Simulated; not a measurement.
The reference is MgS in the rock salt structure (space group Fm-3m, No. 225; a = 5.155 Å).

Computed with Kohn–Sham DFT with the PBE-D3(BJ) functional, run with PAW and 420 eV plane waves, no spin-orbit coupling.

For the base:

```
Quantity              Result
-------------------  -------
Band gap             2.85 eV
Smallest direct gap  3.95 eV
```

One thing is altered: a free-standing slab of 3 layers (6 atoms, 2 a layer) is cut normal to the stacking axis, with 15 Å of vacuum and the in-plane cell relaxed.

Predict the new band gap, smallest direct gap and electron mass.

The band gap rises by 0.08 eV to 2.93 eV; the smallest direct gap drops by 0.46 eV (3.95 eV → 3.49 eV); the electron mass (in plane) amounts to 0.38 mₑ (at M).

Effective masses come from finite differences of ±0.01 Å⁻¹. Stability against distortions was not tested. The base started in Pnma and relaxed to Fm-3m at this level.
